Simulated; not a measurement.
Band offset of CdSe/CdTe (001) on CdTe by the potential line-up, from a (001) superlattice of 6 double layers of CdSe and 6 of CdTe (both in the zinc blende type), in-plane lattice that of CdTe strained by -3 %; the cell holds Cd12Se6Te6 (CdSe held in this type, which need not be the stable form). Offsets are the edge of CdTe less that of CdSe.

Methods: PBE (plane waves to 420 eV, PAW); HSE06 (plane waves to 420 eV, PAW). Geometries and values that name no level are of the first. Scalar-relativistic, without spin–orbit coupling; with elements this heavy it can move edges by tenths of an eV. Its k-point mesh 5×5×1, Fermi–Dirac width 0.01 eV. HSE06 ran on meshes of its own (5×5×3); its edges and gaps are taken over the mesh and over extra points off it, mostly where PBE has its edges.

| quantity (eV) | CdSe | CdTe |
|---|---|---|
| valence edge over the bulk's mean potential (HSE06) | -0.206 | -0.428 |
| conduction edge over the same (HSE06) | 0.988 | 0.972 |

In the superlattice the mean electrostatic potential energy in CdTe lies +0.663 eV against that in CdSe (PBE).

Q: Work out the offsets and the type of alignment.

A: Valence: -0.428 − (-0.206) + (+0.663) = +0.44 eV. Conduction: 0.972 − (0.988) + (+0.663) = +0.65 eV. The junction is type II (staggered).
